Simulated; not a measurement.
Cu_Al (CuAl2 (I4/mcm) host)

These are PBE, PAW (plane waves to 420 eV) values and carry that method's errors. Cell and caveats: 48-site cell; 4×4×4 shifted k-points; start: the Al site; no Hubbard U; not converged in cell size; the relaxation kept the symmetry of the starting site; flagged in the runs: a host that isn't quite at rest in this cell.

Neighbours after relaxation, in Å: of the Cu atom: Cu 2.60, Cu 2.60, Cu 2.60, Cu 2.60, Al 2.63, Al 2.78, Al 2.78.

Formation energies E_f are those of the neutral cell. Chemical conditions: Al-rich (Δμ(Al) = 0.00 eV, Δμ(Cu) = -0.48 eV; only phases computed here count, gases as isolated molecules at 0 K); Cu-rich (Δμ(Al) = -0.044 eV, Δμ(Cu) = -0.39 eV, bounded by AlCu (P-1); only phases computed here count, gases as isolated molecules at 0 K). Reference phases: Al: fcc Al, Cu: fcc Cu.

```json
[
 {"charge": "0", "moment (μB)": "not spin-polarised", "largest move off a lattice site (Å)": "0.11", "E_f, Al-rich (eV)": "1.03", "E_f, Cu-rich (eV)": "0.90"}
]
```

Flagged in the runs: a host that isn't quite at rest in this cell.

All states together cost roughly 9 core-minutes.
